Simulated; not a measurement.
Reference: C (Fd-3m), PBE, finite-displacement electron-phonon coupling, linearised Boltzmann equation (plane waves, PAW, scalar-relativistic); axes and stresses refer to this cell.

```yaml
crystal:
  lattice:
    - [0.00000, 1.78578, 1.78578]
    - [1.78578, 0.00000, 1.78578]
    - [1.78578, 1.78578, 0.00000]
  atoms:
    - { symbol: C, position: [0.00000, 0.00000, 0.00000] }
    - { symbol: C, position: [0.25000, 0.25000, 0.25000] }
```

The electron mobility at 300 K along x is 1590 cm²/(V·s).

Q: Change: hydrostatic pressure -10 GPa. What happens to electron mobility at 300 K along x?

A: electron mobility at 300 K along x moves little, to 1550 cm²/(V·s).

Q: Change: hydrostatic pressure 10 GPa. What happens to electron mobility at 300 K along x?

A: electron mobility at 300 K along x moves little, to 1630 cm²/(V·s).

Q: Change: hydrostatic pressure 25 GPa. What happens to electron mobility at 300 K along x?

A: electron mobility at 300 K along x goes to 1650 cm²/(V·s), a move of 4 % that is no larger than the two runs' mesh errors together.

Q: Change: hydrostatic pressure 50 GPa. What happens to electron mobility at 300 K along x?

A: electron mobility at 300 K along x increases to 1690 cm²/(V·s).

Q: Change: measured lattice constant, not relaxed. What happens to electron mobility at 300 K along x?

A: electron mobility at 300 K along x moves little, to 1590 cm²/(V·s).

Dilute carriers scattered by harmonic phonons alone; a coarser fine mesh moves the values by up to 3 %. Spin-orbit coupling is left out unless a row names it. Stresses and pressures are the targets of the relaxation.  The structure type is held under load, also where the real crystal would transform.
